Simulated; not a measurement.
Faces of alpha gallium in 1x1 cells, as slabs relaxed from ideal cuts; for each face the lowest of the symmetric, stoichiometric cuts and spin starts that were computed. The slabs keep the symmetry of their cuts; real faces may buckle, or reconstruct in larger cells. No spin-orbit coupling, no Hubbard U.

Level of theory: PBE (plane waves to 420 eV, PAW).

| face | cell area (Å²) | outermost plane spacing of the ideal cut (Å) | γ unrelaxed (J/m²) | γ relaxed (J/m²) | work function, top face (eV) |
|---|---|---|---|---|---|
| (010) | 20.99 | 1.45 | 0.88 | 0.84 | 4.46 |
| (100) | 35.48 | 2.29 | 0.51 | … | 4.25 |
| (101) | 50.14 | 0.53 | 0.69 | 0.57 | 4.16 |
| (110) | 20.61 | 1.23 | 0.84 | … | 4.09 |
| (111) | 27.18 | 1.56 | 0.84 | 0.54 | 4.24 |
| (120) | 54.97 | 1.11 | 0.88 | 0.56 | … |
| (121) | 65.40 | 0.10 | 0.81 | 0.59 | 4.07 |
| (201) | 39.66 | 0.34 | 0.67 | 0.55 | 4.23 |
| (210) | 74.00 | 0.69 | 0.72 | 0.49 | 4.01 |
| (221) | 44.87 | 0.23 | 0.75 | 0.56 | 4.06 |

Question: What belongs in the gaps?

Answer: 
- (100), γ relaxed (J/m²): 0.47
- (110), γ relaxed (J/m²): 0.67
- (120), work function, top face (eV): 4.18
